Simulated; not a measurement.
The reference is TaC in the rock salt structure (space group Fm-3m, No. 225; a = 4.463 Å; relaxed with 0.1 eV smearing). Axes: x, y, z lie along the cube axes.

The values are results of plane-wave PAW DFT at the r2SCAN level (unnamed code 500 eV), without spin-orbit coupling, earlier PAW set, not measurements.

Base values:

| Quantity | Value |
|---|---|
| Shortest interatomic distance | 223.1 pm |

One thing is altered: tensile biaxial strain of 1.73 % in the plane normal to [111], as in epitaxy on a mismatched substrate; the out-of-plane cell vector and the atoms relax.

Task: What happens to the out-of-plane strain, energy relative to the base and shortest interatomic distance?

Result: The out-of-plane strain comes out as -1.20 %; the energy goes up by 13 meV/atom; the shortest interatomic distance rises by 1.7 pm to 224.8 pm.

No phonon test of stability was made. All final runs are without spin polarisation. An odd electron count without spin: TaC.
